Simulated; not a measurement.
**Response to strain in Rh**

The reference is Rh in the fcc (Cu type) structure (space group Fm-3m, No. 225; relaxed with 0.1 eV smearing).

```
CELL_PARAMETERS angstrom
      0.00000     1.91608     1.91608
      1.91608     0.00000     1.91608
      1.91608     1.91608     0.00000
ATOMIC_POSITIONS crystal
  Rh 0.00000 0.00000 0.00000
```

Cartesian axes are those of the cell as printed.

Strains are applied to the cell and any free atomic positions relax; under biaxial strain the out-of-plane vector relaxes too; under stress the whole cell relaxes.

Levels (PAW, earlier PAW set): PBE (420 eV, without spin-orbit coupling); r2SCAN (500 eV, scalar-relativistic without spin-orbit coupling).

The base cell above is that of PBE; each level relaxes its own structures.

Notes on the quantities. energy relative to the base: free energy F.

```json
[
 {"case": "biaxial strain −2.52 %, plane normal [001], relaxed out of plane", "energy relative to the base, PBE": "+26 meV/atom", "energy relative to the base, r2SCAN": "+27 meV/atom"},
 {"case": "biaxial strain −2.33 %, plane normal [001], relaxed out of plane", "energy relative to the base, PBE": "+22 meV/atom", "energy relative to the base, r2SCAN": "+23 meV/atom"},
 {"case": "biaxial strain +0.69 %, plane normal [001], relaxed out of plane", "energy relative to the base, PBE": "+1.7 meV/atom", "energy relative to the base, r2SCAN": "+1.8 meV/atom"},
 {"case": "biaxial strain +1.14 %, plane normal [001], relaxed out of plane", "energy relative to the base, PBE": "+4.7 meV/atom", "energy relative to the base, r2SCAN": "+5.0 meV/atom"},
 {"case": "biaxial strain −0.82 %, plane normal [110], relaxed out of plane", "energy relative to the base, PBE": "+3.2 meV/atom", "energy relative to the base, r2SCAN": "+3.4 meV/atom"},
 {"case": "biaxial strain +3.58 %, plane normal [110], relaxed out of plane", "energy relative to the base, PBE": "+54 meV/atom", "energy relative to the base, r2SCAN": "+58 meV/atom"},
 {"case": "biaxial strain −0.38 %, plane normal [111], relaxed out of plane", "energy relative to the base, PBE": "+0.7 meV/atom", "energy relative to the base, r2SCAN": "+0.8 meV/atom"},
 {"case": "uniaxial strain ε_yy = −3.77 %", "energy relative to the base, PBE": "+27 meV/atom", "energy relative to the base, r2SCAN": "+29 meV/atom"},
 {"case": "uniaxial strain ε_zz = −2.57 %", "energy relative to the base, PBE": "+12 meV/atom", "energy relative to the base, r2SCAN": "+13 meV/atom"},
 {"case": "uniaxial stress, 2 GPa tension along z", "energy relative to the base, PBE": "+0.6 meV/atom", "energy relative to the base, r2SCAN": "+0.5 meV/atom"},
 {"case": "uniaxial stress, 0.5 GPa compression along z", "energy relative to the base, PBE": "0.0 meV/atom", "energy relative to the base, r2SCAN": "0.0 meV/atom"},
 {"case": "uniaxial stress, 8 GPa compression along z", "energy relative to the base, PBE": "+9.4 meV/atom", "energy relative to the base, r2SCAN": "+8.5 meV/atom"}
]
```

The two levels differ by at most about 3.3 meV/atom. They put the cases in the same order.

A biaxial case was relaxed in a doubled cell and then solved in the primitive one. Stability under load was not tested beyond the relaxation. All final runs are without spin polarisation. Rh lies near a magnetic instability that expansion can trigger; it was not tested.
